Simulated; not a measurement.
A structure of corundum strained to germanium (strained as in a stack) off equilibrium:

```yaml
crystal:
  lattice:
    - [4.70302, 0.00000, 0.00000]
    - [-2.35151, 4.07293, 0.00000]
    - [0.00000, 0.00000, 13.26941]
  atoms:
    - { symbol: Al, position: [0.00000, 0.00000, 0.35213] }
    - { symbol: Al, position: [0.66667, 0.33333, 0.18547] }
    - { symbol: Al, position: [0.33333, 0.66667, 0.31453] }
    - { symbol: Al, position: [0.66667, 0.33333, 0.48120] }
    - { symbol: O, position: [0.69381, 0.00000, 0.25000] }
    - { symbol: O, position: [0.30619, 0.30619, 0.25000] }
    - { symbol: O, position: [0.63953, 0.66667, 0.41667] }
    - { symbol: O, position: [0.33333, 0.97286, 0.41667] }
    - { symbol: O, position: [0.02714, 0.36047, 0.41667] }
    - { symbol: O, position: [0.00000, 0.69380, 0.25000] }
    - { symbol: Al, position: [0.66667, 0.33333, 0.68547] }
    - { symbol: Al, position: [0.33333, 0.66667, 0.51880] }
    - { symbol: Al, position: [0.00000, 0.00000, 0.64787] }
    - { symbol: Al, position: [0.33333, 0.66667, 0.81453] }
    - { symbol: O, position: [0.36047, 0.33333, 0.58333] }
    - { symbol: O, position: [0.97286, 0.63953, 0.58333] }
    - { symbol: O, position: [0.30619, 0.00000, 0.75000] }
    - { symbol: O, position: [0.00000, 0.30619, 0.75000] }
    - { symbol: O, position: [0.69380, 0.69380, 0.75000] }
    - { symbol: O, position: [0.66667, 0.02714, 0.58333] }
    - { symbol: Al, position: [0.33333, 0.66667, 0.01880] }
    - { symbol: Al, position: [0.00000, 0.00000, 0.85213] }
    - { symbol: Al, position: [0.66667, 0.33333, 0.98120] }
    - { symbol: Al, position: [0.00000, 0.00000, 0.14787] }
    - { symbol: O, position: [0.02714, 0.66667, 0.91667] }
    - { symbol: O, position: [0.63953, 0.97286, 0.91667] }
    - { symbol: O, position: [0.97286, 0.33333, 0.08333] }
    - { symbol: O, position: [0.66667, 0.63953, 0.08333] }
    - { symbol: O, position: [0.36047, 0.02714, 0.08333] }
    - { symbol: O, position: [0.33333, 0.36047, 0.91667] }
```

Method: PBE (plane waves to 420 eV, PAW). Spin–orbit coupling is left out. Its k-point mesh 7×7×2, Fermi–Dirac width 0.01 eV.

Question: What forces act on the atoms (eV/Å, in the order given), and what is the pressure?

Answer: 
| atom | Fx | Fy | Fz |
|---|---|---|---|
| Al1 | 0.000 | 0.000 | -0.232 |
| Al2 | 0.000 | 0.000 | -0.232 |
| Al3 | 0.000 | 0.000 | 0.232 |
| Al4 | 0.000 | 0.000 | 0.232 |
| O5 | -0.101 | 0.000 | 0.000 |
| O6 | 0.051 | 0.088 | 0.000 |
| O7 | 0.101 | 0.000 | 0.000 |
| O8 | -0.051 | 0.088 | 0.000 |
| O9 | -0.051 | -0.088 | 0.000 |
| O10 | 0.051 | -0.088 | 0.000 |
| Al11 | 0.000 | 0.000 | -0.232 |
| Al12 | 0.000 | 0.000 | -0.232 |
| Al13 | 0.000 | 0.000 | 0.232 |
| Al14 | 0.000 | 0.000 | 0.232 |
| O15 | -0.101 | 0.000 | 0.000 |
| O16 | 0.051 | 0.088 | 0.000 |
| O17 | 0.101 | 0.000 | 0.000 |
| O18 | -0.051 | 0.088 | 0.000 |
| O19 | -0.051 | -0.088 | 0.000 |
| O20 | 0.051 | -0.088 | 0.000 |
| Al21 | 0.000 | 0.000 | -0.232 |
| Al22 | 0.000 | 0.000 | -0.232 |
| Al23 | 0.000 | 0.000 | 0.232 |
| Al24 | 0.000 | 0.000 | 0.232 |
| O25 | -0.101 | 0.000 | 0.000 |
| O26 | 0.051 | 0.088 | 0.000 |
| O27 | 0.101 | 0.000 | 0.000 |
| O28 | -0.051 | 0.088 | 0.000 |
| O29 | -0.051 | -0.088 | 0.000 |
| O30 | 0.051 | -0.088 | 0.000 |

Pressure: 8.76 GPa.
